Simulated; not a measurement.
(NaI)6/(KBr)6 rock salt (001) superlattice on NaI, space group P4/nmm.

```xyz
24
Lattice="4.6174 0.0000 0.0000 0.0000 4.6174 0.0000 0.0000 0.0000 39.9572" Properties=species:S:1:pos:R:3 pbc="T T T"
Na     0.0000     0.0000    -0.0911
I      2.3087     2.3087     0.0338
Na     2.3087     2.3087     3.2737
I      0.0000     0.0000     3.2321
Na     0.0000     0.0000     6.5007
I      2.3087     2.3087     6.5199
Na     2.3087     2.3087     9.7877
I      0.0000     0.0000     9.7685
Na     0.0000     0.0000    13.0147
I      2.3087     2.3087    13.0563
Na     2.3087     2.3087    16.3795
I      0.0000     0.0000    16.2546
K      0.0000     0.0000    19.7230
Br     2.3087     2.3087    19.5963
K      2.3087     2.3087    23.0269
Br     0.0000     0.0000    23.0660
K      0.0000     0.0000    26.4386
Br     2.3087     2.3087    26.4242
K      2.3087     2.3087    29.8070
Br     0.0000     0.0000    29.8214
K      0.0000     0.0000    33.2188
Br     2.3087     2.3087    33.1796
K      2.3087     2.3087    36.5227
Br     0.0000     0.0000    36.6493
```

Computed with PBE (plane waves to 420 eV, PAW). Spin–orbit coupling is left out; PBE gaps are too small against experiment; with elements this heavy it can move edges by tenths of an eV. Its k-point mesh 5×5×1, Fermi–Dirac width 0.01 eV.

List the levels next to the gap at Γ of this cell's own (folded) zone, from the top of the valence band (the table ends after a fixed count of bands, which can cut a degenerate set).


```csv
band,E − E_v (eV)
v4,-0.114
v3,-0.090
v2,0.000
v1,0.000
c1,3.494
c2,3.757
c3,3.802
c4,4.392
```
